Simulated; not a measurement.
AlN (P6_3mc), the program with r2SCAN with spin-orbit coupling, rigid bands. Band gap 4.88 eV, N_c = 4.40e18 cm⁻³ and N_v = 6.16e19 cm⁻³ at 300 K, conductivity masses along z (a = (3.11, 0.00, 0.00) Å; b = (-1.55, 2.69, 0.00) Å; c = (0.00, 0.00, 4.98) Å) of 0.308 mₑ (electrons) and 0.417 mₑ (holes). Take k_BT = 0.02585 eV.

Question: Find the intrinsic carrier density and the intrinsic Fermi level.

Answer: n_i = √(N_c N_v) exp(−E_g/2k_BT) = 1.65e19 × exp(−94.38) = 1.7e-22 cm⁻³. The level lies (k_BT/2) ln(N_v/N_c) = 34 meV from mid-gap (positive towards the conduction band). Each 0.1 eV added to the gap lowers n_i by a factor of 6.9.

Question: What thermal injection velocity √(2k_BT/πm) limits a ballistic channel along the direction named?

Answer: 9.69e6 cm/s for electrons and 8.33e6 cm/s for holes, a ratio of √(m_h/m_e) = 1.16, for dilute carriers.

Question: A film of it is 8 nm thick, with its normal along the direction named. Estimate the confinement energies in an infinite well without an electric field.

Answer: ħ²π²/(2m t²) = 0.376 eV·nm²/(m/mₑ × t²) gives 19.1 meV for electrons and 14.1 meV for holes, so with flat bands the gap would widen to about 4.91 eV. Finite barriers and nonparabolic bands lower this, and with several valleys or bands the heaviest mass along the normal sets the lowest level, not this average. Wurtzite AlN is polar along this axis: unless screened, the built-in field in a film tilts the bands, which lowers the gap and can outweigh the widening by confinement.

Rigid bands with the computed gap; masses take one relaxation time for all states.
